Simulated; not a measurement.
Results of dielectric-dependent PBEsol hybrid (PAW) for HfC (model structure, F-43m, No. 216, 2 atoms in the cell).

Run with plane-wave cutoff 460 eV, 8×8×8 k mesh, Fermi–Dirac smearing 0.01 eV, exact-exchange fraction 0.045 as found, scalar-relativistic PAW data made under PBE.

Cell (relaxed with PBEsol):

```cif
data_CHf
_chemical_formula_sum 'Hf1 C1'
_space_group_name_H-M_alt 'P 1'
_space_group_IT_number 1
_cell_length_a 3.53259
_cell_length_b 3.53259
_cell_length_c 3.53259
_cell_angle_alpha 60.000
_cell_angle_beta 60.000
_cell_angle_gamma 60.000
loop_
_space_group_symop_operation_xyz
  'x, y, z'
loop_
_atom_site_label
_atom_site_type_symbol
_atom_site_fract_x
_atom_site_fract_y
_atom_site_fract_z
_atom_site_occupancy
Hf1 Hf 0.00000 0.00000 0.00000 1
C1 C 0.25000 0.25000 0.25000 1
```

Q: What does this level give for the band gap and direct gap at Γ?

A: 
* **band gap**: 0.39 eV (on the SCF k mesh)
* **direct gap at Γ**: 6.06 eV

Note: the relaxation could raise the start's symmetry but not lower it, so the cell can be a saddle point.

Spin–orbit coupling is not included.

Computed values are for the static lattice.

A model structure was made by putting elements into a prototype or built by hand; it is no filed structure, need not be a known phase, and can be a saddle point held by its symmetry.
